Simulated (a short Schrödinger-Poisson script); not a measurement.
Stack: symmetric double-gate stack, SiO2 on p-type Si(100), at 300 K.

```csv
layer,material,thickness (nm),Na (cm⁻³)
1,SiO2,3.7,-
2,Si,4,3e17
3,SiO2,3.7,-
```

The device is made up for the run: typed textbook-type constants, with dimensions and the other settings drawn at random. SiO2: permittivity 3.9, conduction-band edge (eV) 3.15, gap (eV) 9, electron mass (mₑ) 0.5. Si: permittivity 11.7, conduction-band edge (eV) 0, gap (eV) 1.124, Nv at 300 K (cm⁻³) 3.1e19.

Channel valleys (confinement mass, in-plane density-of-states mass, number): Δ2 0.916, 0.19, 2; Δ4 0.19, 0.417, 4. At the gates, both at one voltage, the conduction-band edge of layer 1 lies 3.65 eV − eVg above the Fermi level of the channel. Gaps are held at their typed values at every temperature. Mesh 0.03 nm at interfaces.

From a short Schrödinger-Poisson script (our own, NumPy): 1D Poisson equation in equilibrium, electrons quantum, Hartree (BenDaniel-Duke, 12 states a valley, the channel's in-plane mass for all, wave functions ending at the dielectric), parabolic valleys, classical holes, full ionisation, no traps, pinning or gate leakage.

The same stack at other levels of the model or other numerical settings:

```csv
run,sheet density of all electrons at Vg = 2.7 V (cm⁻²),sheet density of all electrons at Vg = 0.9 V (cm⁻²),capacitance of both gates at Vg = 2.7 V (μF/cm²),rough cost against the base
base,2.24e13,3.81e12,1.69,about 1
"electrons treated as classical, Boltzmann",[?],4.58e12,1.82,0.07
"electrons treated as classical, Fermi-Dirac",[?],4.53e12,[?],0.2
mesh six times as coarse,2.24e13,3.81e12,1.69,0.3
one subband a valley,2.21e13,3.78e12,1.67,0.5
```

Task: Fill in the missing entries.

Result: 
- electrons treated as classical, Fermi-Dirac, capacitance of both gates at Vg = 2.7 V (μF/cm²): 1.77
- electrons treated as classical, Fermi-Dirac, sheet density of all electrons at Vg = 2.7 V (cm⁻²): 2.41e13
- electrons treated as classical, Boltzmann, sheet density of all electrons at Vg = 2.7 V (cm⁻²): 2.46e13

The classical rows ignore confinement, and Boltzmann statistics overrate the density once the band edge passes the Fermi level.
